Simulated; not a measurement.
Step 13 of a relaxation of a melt-quenched model of amorphous Si24O30C8N6H6. It is a model cell: composition and starting density were chosen by hand, and all elements were melted together.

```xyz
74
Lattice="10.3459 0.6927 0.2254 0.6927 9.7554 0.2407 0.2254 0.2407 10.0807" Properties=species:S:1:pos:R:3 pbc="T T T"
Si     1.7663     2.8505     5.5002
Si     9.4797     3.9218     4.7504
Si     4.8442     5.8879     7.4864
Si     8.6306     7.0397     7.7976
Si     7.4956     5.8268     6.0946
Si     1.0413     0.9908     3.3361
Si     9.7920     5.8256     2.1858
Si     1.4088     4.4142     8.5801
Si     7.6497     8.6061     9.3880
Si     6.8246     7.3367     3.1770
Si    10.3211     3.2941     0.9257
Si     8.3306     6.5960    10.6356
Si     9.5505     8.7340     2.8605
Si     0.5756     1.5977     7.9844
Si     2.6665     8.5728     9.1846
Si     3.5625     6.1786     5.5388
Si     5.1882     1.0582     6.1551
Si     7.6668     1.6874     7.9559
Si     7.4086     3.8180    10.3613
Si     1.1074     6.4041     7.2717
Si     4.9448     8.8597     8.6577
Si     3.4485     4.3341     0.1522
Si     4.3440     8.9327     4.3241
Si     1.1084     9.4709     0.9871
O      9.9988     7.7501     7.0938
O      5.3123     8.2125     3.1977
O      8.6526     3.2730     0.9943
O      4.5318     3.8767     1.2674
O      4.5934     0.3023     4.8438
O      1.9440     2.2435     4.0098
O      5.2795     7.4027     7.9862
O      9.9757     9.4855     1.4433
O      7.0648     6.8238     4.8552
O     10.2827     7.2546     2.8740
O      6.2203     5.1984     6.9440
O      3.9289     7.8115     5.4256
O      7.4649     3.0118     8.8736
O      6.0672     8.9872     9.8541
O      1.9244     6.1652     5.8837
O      1.6084     9.9996     9.1721
O      1.5438     1.6907     6.6869
O      9.4325     1.8160     7.4849
O      9.3488     4.7533     3.3561
O      4.3289     4.9930     8.8066
O      5.1204    10.1896     7.7319
O      8.3655    10.1348     9.2254
O      8.1718     4.3903     5.6083
O      7.1979     5.4312    10.2495
O      0.4360     3.7873     5.4203
O      7.9347     8.6624     2.9791
O      2.1705     8.1978     0.7223
O      2.8823     9.5291     3.8138
O      1.9696     7.5569     8.1463
O      9.3561     6.2710     9.1461
C      5.4161     1.7051     1.4321
C      0.7831     1.2229     1.5455
C      5.6552     3.0124     1.1502
C      7.8001     0.7104     5.2890
C      1.6676     4.5842     0.2357
C      8.9553     1.0037     4.6165
C      6.9532     1.3457     6.3216
C      4.2238     2.6630     5.9766
N      4.2276     1.1491     1.7674
N      3.4107     3.5198     5.7614
N     10.3456     9.6633     4.1623
N      0.6862     4.1696     1.1760
N      0.4781     2.9224     8.9907
N      9.8200     2.1536     4.5976
H     10.6290     8.9431     4.8876
H      8.1419     9.4753     5.2228
H      3.3410     1.6823     1.6695
H      4.1587     0.1188     1.6801
H      6.2524     1.0063     1.3898
H      9.5326     1.7287     6.4835
```

All values below come from PBE, scalar-relativistic without spin-orbit coupling (plane waves to 420 eV, PAW). Sampling: the zone centre alone; Fermi-Dirac width 0.02 eV; no spin polarisation.

**Question.** Predict the force on each atom.

**Answer.** 
| atom | Fx | Fy | Fz |
|---|---|---|---|
| Si1 | -0.03 | -0.21 | -0.40 |
| Si2 | -0.37 | 0.11 | -0.04 |
| Si3 | -0.12 | -0.08 | 0.07 |
| Si4 | 0.24 | 0.36 | 0.12 |
| Si5 | -0.28 | -0.25 | -0.11 |
| Si6 | 0.07 | 0.05 | 0.04 |
| Si7 | -0.24 | 0.18 | -0.26 |
| Si8 | -0.53 | -0.07 | 0.64 |
| Si9 | 0.34 | 0.30 | 0.42 |
| Si10 | -0.37 | -0.03 | -0.20 |
| Si11 | -0.05 | 0.06 | 0.04 |
| Si12 | 0.60 | 0.48 | 0.30 |
| Si13 | -0.08 | 0.19 | 0.04 |
| Si14 | -0.23 | 0.02 | 0.05 |
| Si15 | 0.26 | 0.03 | -0.07 |
| Si16 | 0.01 | 0.08 | 0.03 |
| Si17 | 0.03 | 0.08 | 0.06 |
| Si18 | -0.05 | -0.48 | -0.04 |
| Si19 | 0.09 | -0.70 | -0.04 |
| Si20 | 0.40 | 0.38 | -0.17 |
| Si21 | -0.07 | -0.26 | 0.01 |
| Si22 | -0.58 | 0.24 | -0.05 |
| Si23 | 0.10 | -0.06 | -0.11 |
| Si24 | 0.02 | -0.25 | 0.04 |
| O25 | 0.15 | -0.21 | 0.11 |
| O26 | 0.10 | -0.01 | 0.26 |
| O27 | -0.21 | 0.00 | 0.02 |
| O28 | -0.23 | 0.08 | 0.04 |
| O29 | 0.05 | 0.06 | -0.05 |
| O30 | 0.05 | 0.00 | 0.09 |
| O31 | -0.12 | 0.15 | 0.12 |
| O32 | 0.21 | 0.02 | -0.01 |
| O33 | 0.13 | 0.07 | -0.08 |
| O34 | 0.00 | -0.13 | 0.02 |
| O35 | -0.07 | 0.12 | -0.01 |
| O36 | -0.12 | -0.20 | 0.12 |
| O37 | 0.05 | 0.21 | 0.14 |
| O38 | 0.00 | -0.20 | -0.36 |
| O39 | -0.16 | 0.00 | -0.19 |
| O40 | -0.09 | -0.01 | 0.11 |
| O41 | 0.13 | 0.11 | 0.07 |
| O42 | -0.01 | 0.07 | -0.09 |
| O43 | 0.21 | -0.22 | 0.12 |
| O44 | 0.24 | 0.23 | 0.05 |
| O45 | -0.10 | -0.07 | -0.06 |
| O46 | -0.04 | -0.37 | 0.06 |
| O47 | 0.48 | -0.26 | -0.16 |
| O48 | -0.07 | 0.14 | -0.17 |
| O49 | 0.03 | 0.00 | 0.21 |
| O50 | 0.22 | -0.09 | 0.28 |
| O51 | -0.19 | 0.10 | -0.06 |
| O52 | -0.11 | 0.03 | -0.09 |
| O53 | -0.14 | -0.21 | 0.12 |
| O54 | -0.66 | 0.35 | -0.20 |
| C55 | 0.02 | -0.03 | -0.06 |
| C56 | 0.01 | 0.00 | 0.03 |
| C57 | 0.17 | -0.30 | -0.03 |
| C58 | -0.10 | -0.04 | 0.02 |
| C59 | 0.79 | 0.22 | -0.31 |
| C60 | 0.15 | 0.09 | -0.02 |
| C61 | -0.07 | 0.10 | 0.06 |
| C62 | 0.14 | -0.15 | -0.10 |
| N63 | -0.66 | -0.32 | -0.23 |
| N64 | -0.24 | 0.20 | 0.05 |
| N65 | -0.03 | -0.71 | 0.72 |
| N66 | -0.04 | -0.33 | 0.11 |
| N67 | 0.30 | 0.07 | -0.31 |
| N68 | -0.03 | -0.01 | 0.00 |
| H69 | -0.11 | 0.85 | -0.81 |
| H70 | 0.00 | 0.07 | 0.01 |
| H71 | 0.69 | -0.48 | 0.07 |
| H72 | 0.08 | 0.84 | 0.05 |
| H73 | 0.01 | 0.01 | -0.02 |
| H74 | 0.02 | 0.01 | 0.03 |
(forces in eV/Å)
